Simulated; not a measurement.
## Layer couplings of InAs

Some of 13 computed stackings. The model is E = E0 − Σ J_n ⟨s_i s_(i+n)⟩ a layer, n up to 3.

Values marked by level come from PBE (plane waves to 420 eV, PAW); HSE06 (plane waves to 420 eV, PAW). Geometries and values that name no level are of the first. Scalar-relativistic, without spin–orbit coupling; PBE gaps are too small against experiment. HSE06 ran on meshes of its own (6×6×1, 6×6×6); its edges and gaps are taken over the mesh and over extra points off it, mostly where PBE has its edges.

| Hägg sequence | E − E(3C) (meV a layer) |
|---|---|
| ---++ | +7.0 |
| ---+++ | +5.9 |
| -----+ | +5.8 |
| + | 0.0 |
| --+ | +11.5 |
| ----+-+ | +9.9 |
| --+-++-+ | +13.0 |
| -----++ | +5.0 |
| ---+ | +8.7 |

**Question.** Fit the couplings to all stackings.

**Answer.** J1 = +8.6, J2 = +0.1, J3 = 0.0 meV, rms error 0.0 meV a layer.
